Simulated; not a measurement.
Input:

```xyz
2
Lattice="0.0159 2.6027 2.6027 2.6027 0.0159 2.6027 2.6027 2.6027 0.0159" Properties=species:S:1:pos:R:3 pbc="T T T"
Mg     0.0000     0.0000     0.0000
S      2.6106     2.6106     2.6106
```

All values below come from PBEsol with spin-orbit coupling, rigid bands (plane waves, PAW). Condition of this run: uniaxial stress along [111] of -1 GPa (compression positive) (the target of the relaxation). How the cell was made: cell and atoms relaxed with PBEsol, then loaded as said.

### Question
What conductivity effective mass do dilute electrons have at 300 K?

### Answer
0.35 mₑ.

### Question
The stress makes the holes' conductivity mass differ along and across [111]. What is the arithmetic mean of its three principal values for dilute holes at 300 K (not the harmonic mean, which gives the direction-averaged conductivity)?

### Answer
1.39 mₑ.

### Question
And the band gap?

### Answer
2.66 eV at this level; semilocal functionals usually fall short of the measured gap.

Rigid bands, one relaxation time for all states, no polarons.
